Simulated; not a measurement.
**Input and output of a self-consistent single point for SnSeS (P3m1, 3 atoms in the cell) (unnamed code)**

Computed with LDA (PW92), PAW files made with PBE (plane waves; the unnamed code).

Input as run:

Unnamed-code input:
```yaml
crystal:
  lattice:
    - [3.827132, 0.000000, 0.000000]
    - [-1.913566, 3.314393, 0.000000]
    - [0.000000, 0.000000, 6.477310]
  atoms:
    - { symbol: Sn, position: [0.333333, 0.666667, 0.007650] }
    - { symbol: Se, position: [0.000000, 0.000000, 0.757710] }
    - { symbol: S, position: [0.666667, 0.333333, 0.234640] }
kpoints:
  mp_grid: { grid: [8, 8, 4] }
hamiltonian:
  xc: lda
  pseudopotentials: { paw: { folder: ./paw }, kind: paw }
scf:
  occupations: { method: fixed }
output:
  forces: true
  eigenvalues: true
  stress: true
```

The program printed (abridged):

```
WARN the atoms were moved onto the symmetric positions of the space group found under crystal.symmetry.tolerance 1.0e-5 (fractional …
WARN basis.ecutwfc = 420 eV, the default
Pseudopotentials: kind: paw
Pseudopotential: Sn, paw, valence charge 14
Pseudopotential: Se, paw, valence charge 16
Pseudopotential: S, paw, valence charge 6
Crystal: 3 atoms, lattice volume = 82.162 Å³
Basis set: ecut = 420 eV, 1629 PW (Γ)
Bands: 22, of which v1, the nominal top of the filled ones, is band 18 counted from 1 (17 counted from 0)
Symmetry: 6 space group operations
Space group: P3m1 (ITA 156), of the structure as read, at distance tolerance 4.3e-5 Å
k-points: 35 of 256 (time reversal used)
PAW frozen core: Sn, regenerated for the run's functional, and the local potential with it
PAW frozen core: Se, regenerated for the run's functional, and the local potential with it
PAW frozen core: S, regenerated for the run's functional, and the local potential with it
Initial density: superposition of atomic densities (chi_scale 0.1, normalization cell, long waves kept (reshape's long-wave potential 0.11 eV rms))
Initial wavefunctions: pseudopotential atomic-orbital guess
Eigensolver: davidson
Functional: x = slater, c = lda
SCF iter   1: F=—  HF=-12133.701171 eV  |F-HF|=—  |Δ(HF+E_count)|=         —  Δρ=3.00e-2  dr2=1.62e0  ethr=3.10e-3  ⟨swp⟩=4.9  Hψ=3220  notcnv=0  defer=68
all-band conjugate gradients solve this SCF's bands
preconditioner: auto → Resta (q_TF=auto, 2.378 Å⁻¹)
SCF iter   2: F=—  HF=-12133.343820 eV  |F-HF|=—  |Δ(HF+E_count)|=   3.57e-1  Δρ=1.47e-2  dr2=2.01e-1  ethr=3.10e-3  ⟨swp⟩=2.0  Hψ=1192  notcnv=0  defer=27
SCF iter   3: F=—  HF=-12133.290418 eV  |F-HF|=—  |Δ(HF+E_count)|=   5.34e-2  Δρ=5.55e-3  dr2=2.46e-2  ethr=5.59e-4  ⟨swp⟩=2.4  Hψ=1193  notcnv=0  defer=69
SCF iter   4: F=—  HF=-12133.283948 eV  |F-HF|=—  |Δ(HF+E_count)|=   6.47e-3  Δρ=1.50e-3  dr2=2.16e-3  ethr=6.83e-5  ⟨swp⟩=2.0  Hψ=1471  notcnv=0  defer=69
SCF iter   5: F=—  HF=-12133.283748 eV  |F-HF|=—  |Δ(HF+E_count)|=   2.00e-4  Δρ=4.17e-4  dr2=1.71e-4  ethr=6.01e-6  ⟨swp⟩=3.0  Hψ=1470  notcnv=0  defer=70
SCF iter   6: F=—  HF=-12133.283803 eV  |F-HF|=—  |Δ(HF+E_count)|=   5.51e-5  Δρ=1.30e-4  dr2=1.66e-5  ethr=4.75e-7  ⟨swp⟩=2.7  Hψ=1422  notcnv=0  defer=62
SCF iter   7: F=—  HF=-12133.283813 eV  |F-HF|=—  |Δ(HF+E_count)|=   1.01e-5  Δρ=2.77e-5  dr2=8.40e-7  ethr=4.62e-8  ⟨swp⟩=2.9  Hψ=1357  notcnv=0  defer=5
SCF iter   8: F=—  HF=-12133.283813 eV  |F-HF|=—  |Δ(HF+E_count)|=   6.40e-7  Δρ=9.58e-6  dr2=1.20e-7  ethr=2.78e-10  ⟨swp⟩=9.1  Hψ=4646  notcnv=0
SCF iter   9: F=-12133.283813 eV  HF=-12133.283813 eV  |F-HF|=1.32e-8  |Δ(HF+E_count)|=   4.95e-8  Δρ=3.26e-6  dr2=1.80e-8  ethr=2.78e-10  ⟨swp⟩=5.0  Hψ=3012  notcnv=0
SCF 1 converged in 9 iterations: F = -12133.283813 eV  dr2 = 1.80e-8
SCF converged after 9 iterations
Free energy (F): -12133.283813 eV
Harris-Foulkes:  -12133.283813 eV  (|F-HF|=1.32e-8)
Internal energy: -12133.283813 eV  (E = F + TS)
E sigma→0 (E₀):  -12133.283813 eV
Fermi energy:    5.400785 eV
--- Per-component energies (eV) ---
  E_band       = -560.749347
  E_kinetic    = 383.281764
  E_local      = -4885.003848  (includes V_loc(G=0)·N_el)
  E_nonlocal   = -165.251322
  E_hartree    = 2445.527266
  E_xc         = -295.627293
  E_vxc        = -251.789098  (∫ρ·V_xc dr)
  E_paw        = -6849.949308  (= ΣΔE_a)
  E_vpaw       = -533.038057  (= ΣTr[D̂ρ^β])
  E_aug_tail   = -0.000105  (compensation charges beyond the density's cutoff)
  E_ewald      = -2769.056416
  E_core_change = 2.795449  (= ΣΔE_core)
  E_smearing   = -0.000000  (= −TS)
  E_closure    = -0.000000  (closes the sum)
  Σ components = -12133.283813   (vs F -12133.283813, Δ=0.00e0)
--- Forces (eV/Å), atoms counted from 1 ---
  atom   1  Sn    -0.00000000     0.00000000    -0.06755968
  atom   2  Se     0.00000000     0.00000000     0.53954185
  atom   3  S      0.00000000    -0.00000000    -0.47200845
  max |Σ_I F_I| component: 2.63e-5 eV/Å
--- Stress (GPa, compression-positive) ---
       -5.521420      -0.000000       0.000000
       -0.000000      -5.521420      -0.000000
        0.000000      -0.000000      -4.512845
  P = ⅓ Tr σ = -5.1852 GPa (-51.852 kbar)
  The stress holds the Pulay correction. Without it, at fixed plane waves, as pw.x and ABINIT print it: P = -5.2037 GPa
--- Band table (eV; the first three rows and the last of 35) ---
  k-point 0: bands = ["-41.3377", "-41.3377", "-41.3159", "-41.3159", "-41.3075", "-15.5814", "-15.5814", "-15.5511", "-15.5366", "-15.5366", "-7.9467", "-6.3954", "-0.2749", "4.5394", "4.5394", "5.1055", "5.3576", "5.3576", "6.3139", "8.4625", [...]
  k-point 1: bands = ["-41.3377", "-41.3377", "-41.3159", "-41.3159", "-41.3075", "-15.5814", "-15.5814", "-15.5511", "-15.5366", "-15.5366", "-7.9048", "-6.4812", "-0.0387", "4.3253", "4.5319", "4.5319", "5.3793", "5.3793", "6.9550", "8.4525", [...]
  k-point 2: bands = ["-41.3377", "-41.3377", "-41.3159", "-41.3159", "-41.3075", "-15.5814", "-15.5814", "-15.5511", "-15.5366", "-15.5366", "-7.8583", "-6.5701", "0.2347", "3.7470", "4.5246", "4.5246", "5.4008", "5.4008", "7.3693", "8.4280", [...]
  k-point 34: bands = ["-41.3375", "-41.3373", "-41.3160", "-41.3160", "-41.3072", "-15.6069", "-15.5834", "-15.5435", "-15.5282", "-15.5191", "-6.1709", "-5.9005", "-1.6442", "1.4755", "1.8398", "2.4621", "4.7929", "4.9884", "7.3965", "10.2217", [...]
```

The run converged in 9 iterations.

The starting cell comes from a database of computed structures (which also holds hypothetical and non-ambient phases and stackings), without a prior relaxation at this level. Its lattice was rescaled by a random factor within 2.5 % of one. With a pressure of about -5 GPa the cell is away from its equilibrium volume at this level. The unnamed code's pressure includes its estimate of the finite-basis (Pulay) stress.
